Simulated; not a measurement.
Sn on the Ga site in beta Ga2O3

The numbers are results of PBE, PAW (plane waves to 420 eV), not measurements. A supercell of 160 sites (1×4×2 repeats of a cell of 20 atoms) was used; the energies come from a Γ-point sampling of its zone. Site at the start: the Ga(1) site. Energies of charged states are corrected for periodic images (point charge plus alignment at distant sites). Dielectric constants: PBE linear response of the host. Host gap at this level: 2.00 eV. Zone-centre sampling of a cell this small can put levels off by half an eV or more. The semilocal functional narrows the gap, so deep levels can fall outside it. Spin–orbit coupling is left out, which matters little here. Each state is the lowest found from its start.

Formation energies E_f are given with the Fermi level at the valence-band maximum. Chemical conditions: O-rich (Δμ(Ga) = -4.56 eV, Δμ(Sn) = -4.88 eV, bounded by SnO2 (Pnnm); only phases computed here count, gases as isolated molecules at 0 K). Reference phases: Ga: alpha gallium, Sn: beta tin.

Charges with a result: +1, 0, −1. Others weren't obtained, and one of them could lie lower, also by skipping a charge.

| charge | moment (μB) | point group | largest move off a lattice site (Å) | image correction with alignment (eV) | E_f, O-rich (eV) |
|---|---|---|---|---|---|
| +1 | not spin-polarised | Cs | 0.11 | 0.22 | 0.39 |
| 0* | quenched | – | 0.12 | – | – |
| −1† | not spin-polarised | – | 0.13 | -0.03 | – |

* At this level the carrier isn't localised at the defect: at charge 0 electrons occupy the conduction band. Such a state is shallow or no state of the defect, and this cell gives it no level.

† Not settled in this cell, so no level is given: charge −1: carriers not clearly localised, level within 0.1 eV of a band edge or past it.

Point groups are those of the whole cell at tolerances of 0.03 and 0.1 Å ("near" where only the looser one holds); none is given for unsettled states.

Starting moments that weren't kept: charge 0 began with 1 μB and ended with 0.0.

Not the lowest form: the same atoms on another site or from another start ended lower, by 0.94 eV at charge +1; by 0.84 eV at charge −1.

Flagged in the runs: a host whose relaxation on this sampling wasn't shown to rest, zone-centre sampling.
